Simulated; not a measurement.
Structure of liquid or glassy (it is in mid-quench) Te16Zn4O36 (periodic cell): The frame is taken from the quench, at a set temperature of 1232 K (mean kinetic temperature of the ramp that ends there 1313 K), run with the CHGNet potential and a short-range wall. O atoms were pushed apart under 1.9 Å during the dynamics, to hinder bonds among them. The volume is set by the preparation, not predicted. It is a model cell: composition and starting density were chosen by hand, and all elements were melted together. The stretch lasted under a few ps.

```
ZnO9Te4
1.0
    9.67316     0.00000     0.00000
    0.00000     9.67316     0.00000
    0.00000     0.00000     9.67316
Te Zn O
16 4 36
Direct
  0.60938   0.18715   0.24493
  0.73280   0.67788   0.91315
  0.95883   0.53566   0.08070
  0.92120   0.26081   0.66901
  0.35727   0.51789   0.25219
  0.20503   0.41579   0.88058
  0.80242   0.89918   0.49632
  0.18689   0.80664   0.41501
  0.87266   0.06849   0.98653
  0.59226   0.44462   0.68491
  0.90589   0.55873   0.41578
  0.21294   0.01930   0.76595
  0.58350   0.02821   0.80035
  0.41971   0.83287   0.07681
  0.24393   0.14887   0.12411
  0.32038   0.27965   0.47544
  0.01481   0.14876   0.33456
  0.34654   0.72667   0.72820
  0.02187   0.72716   0.70891
  0.03264   0.85302   0.16721
  0.83247   0.41972   0.52593
  0.88170   0.42473   0.26470
  0.49165   0.15325   0.42322
  0.77514   0.66658   0.11797
  0.93295   0.90183   0.65743
  0.73302   0.92905   0.91525
  0.49114   0.61122   0.67062
  0.20346   0.61053   0.83094
  0.40444   0.63924   0.05848
  0.68342   0.48019   0.88965
  0.48472   0.32622   0.17606
  0.42996   0.09957   0.71212
  0.87751   0.16697   0.48500
  0.01286   0.35488   0.89985
  0.42826   0.44395   0.43410
  0.25201   0.92208   0.18124
  0.44009   0.34986   0.73539
  0.10215   0.67562   0.53836
  0.79817   0.03662   0.18274
  0.51169   0.05382   0.14044
  0.01498   0.92790   0.39404
  0.06642   0.64151   0.21787
  0.38949   0.84891   0.88124
  0.19735   0.39906   0.35755
  0.23937   0.16335   0.93817
  0.12180   0.22547   0.67824
  0.38144   0.69080   0.37529
  0.21779   0.14572   0.39215
  0.05184   0.12029   0.11798
  0.74956   0.71161   0.48096
  0.93047   0.69689   0.90366
  0.72585   0.16654   0.78651
  0.25629   0.90595   0.59103
  0.61320   0.93278   0.63070
  0.00872   0.93759   0.96087
  0.20981   0.45525   0.06658
```

Calculation: PBE, scalar-relativistic without spin-orbit coupling (plane waves to 420 eV, PAW). Sampling: the zone centre alone; Fermi-Dirac width 0.1 eV; no spin polarisation.

What static pressure (without the ions' kinetic part) does the frame have on this sampling and cutoff?

2.98 GPa

Give the forces on the atoms.


```tsv
atom	Fx	Fy	Fz
Te1	-1.89	0.41	1.66
Te2	-1.44	0.77	1.26
Te3	-0.13	-0.87	1.76
Te4	-0.77	-0.94	-1.39
Te5	0.18	-0.86	2.39
Te6	0.58	-0.20	-2.56
Te7	0.08	2.70	2.10
Te8	2.21	0.39	1.26
Te9	-2.16	0.32	1.98
Te10	-1.51	1.09	0.32
Te11	-0.03	-0.43	-0.71
Te12	1.89	1.90	-0.99
Te13	0.84	-0.37	0.45
Te14	1.04	-0.69	1.32
Te15	1.94	-0.31	3.81
Te16	1.78	0.62	2.30
Zn17	-0.24	-0.33	0.55
Zn18	0.08	-1.30	-0.21
Zn19	0.00	0.11	1.71
Zn20	0.04	0.61	-0.69
O21	0.24	0.67	0.92
O22	0.16	0.69	-1.19
O23	0.55	0.81	-1.22
O24	0.37	-0.67	-1.47
O25	-1.25	-0.51	-0.73
O26	1.57	-0.98	1.00
O27	1.14	0.48	0.19
O28	-1.19	0.90	-0.94
O29	0.46	0.73	-0.03
O30	0.72	0.53	-0.51
O31	-0.25	0.64	-0.47
O32	-5.19	0.32	-1.44
O33	0.75	-0.02	1.40
O34	-0.03	0.91	-0.41
O35	2.10	0.38	-0.13
O36	-0.45	0.09	-1.64
O37	0.09	-0.14	0.56
O38	0.14	-0.79	-0.13
O39	1.47	-0.19	-1.70
O40	-0.23	0.35	-0.24
O41	-0.94	-0.69	-1.48
O42	-0.59	1.73	-0.89
O43	-1.03	1.36	-0.56
O44	-0.53	0.67	-0.93
O45	0.64	-0.88	-3.26
O46	-0.04	-1.78	-0.09
O47	-1.32	0.34	-1.00
O48	-2.55	-3.04	-2.47
O49	-0.55	1.26	2.96
O50	0.74	-1.45	-0.21
O51	0.35	-1.19	-1.34
O52	0.27	1.01	-0.92
O53	0.17	-1.05	0.45
O54	1.53	-0.64	-0.34
O55	1.40	-2.05	0.34
O56	-1.21	-0.40	1.61
```
(forces in eV/Å)
